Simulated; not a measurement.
The reference is BAs in the zinc blende structure (space group F-43m, No. 216; a = 4.809 Å). Axes: x, y, z lie along the cube axes.

All numbers come from an electronic-structure code, PBE, PAW, cutoff 420 eV, scalar-relativistic without spin-orbit coupling.

Before the change:

Band gap: 1.21 eV
Pressure: 0.0 kbar

Perturbation: compressive biaxial strain of 1.25 % in the plane normal to [111], as in epitaxy on a mismatched substrate; the out-of-plane cell vector and the atoms relax.

**Question.** What does the calculation give for the out-of-plane strain, band gap and pressure after the change?

**Answer.** The out-of-plane strain amounts to +0.28 %; the band gap drops by 0.08 eV (1.21 eV → 1.13 eV); the pressure (mean of the normal stresses, compression positive) goes from zero to 31.0 kbar.

Stability against distortions was not tested.
